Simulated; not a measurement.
AlP under load (space group I-4m2), r2SCAN with spin-orbit coupling, rigid bands. Condition of this run: uniaxial stress zz = 1 GPa (compression positive) (the target of the relaxation). Band gap 1.81 eV, N_c = 6.45e18 cm⁻³ and N_v = 2.18e19 cm⁻³ at 300 K, conductivity masses along y (a = (0.00, 2.75, 2.71) Å; b = (2.75, 0.00, 2.71) Å; c = (2.75, 2.75, 0.00) Å) of 0.276 mₑ (electrons) and 0.678 mₑ (holes). Take k_BT = 0.02585 eV.

Find the intrinsic carrier density and the intrinsic Fermi level.

n_i = √(N_c N_v) exp(−E_g/2k_BT) = 1.19e19 × exp(−35.01) = 7.4e3 cm⁻³. The level lies (k_BT/2) ln(N_v/N_c) = 16 meV from mid-gap (positive towards the conduction band). Each 0.1 eV added to the gap lowers n_i by a factor of 6.9.

What built-in voltage has an abrupt junction with N_A = 1e17 and N_D = 1e18 cm⁻³, all dopants ionised?

V_bi = E_g/e − (k_BT/e) ln(N_c N_v/(N_A N_D)) = 1.81 − 0.02585 × 7.25 = 1.62 V, for the computed gap.

What thermal injection velocity √(2k_BT/πm) limits a ballistic channel along the direction named?

1.02e7 cm/s for electrons and 6.53e6 cm/s for holes, a ratio of √(m_h/m_e) = 1.57, for dilute carriers.

Rigid bands with the computed gap; masses take one relaxation time for all states.
